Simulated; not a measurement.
The parent structure is WSe2 (space group P6_3/mmc, No. 194; layered, stacked along the Cartesian z axis).

```
WSe2
1.0
    3.23049     0.00000     0.00000
   -1.61525     2.79769     0.00000
    0.00000     0.00000    12.41108
W Se
2 4
Direct
  0.66667   0.33333   0.75000
  0.33333   0.66667   0.25000
  0.66667   0.33333   0.38545
  0.33333   0.66667   0.88545
  0.33333   0.66667   0.61455
  0.66667   0.33333   0.11455
```

Cartesian axes are those of the cell as printed.

Level of theory: PBEsol-D3(BJ), scalar-relativistic without spin-orbit coupling.

The change: tensor shear ε_xz = +1.00 % (engineering shear γ = 0.0200); the atoms relax in the strained cell.

Predict the stress tensor and what it implies for the stiffness.

Stress of the strained cell less that of the base (GPa, compression positive):
```
   0.01    0.00   -0.75
   0.00    0.05    0.00
  -0.75    0.00    0.09
```

Then −Δσ/γ with γ = 2ε = 0.0200 gives relaxed-ion elastic constants: C55 ≈ 37 GPa.

Stability against distortions was not tested.
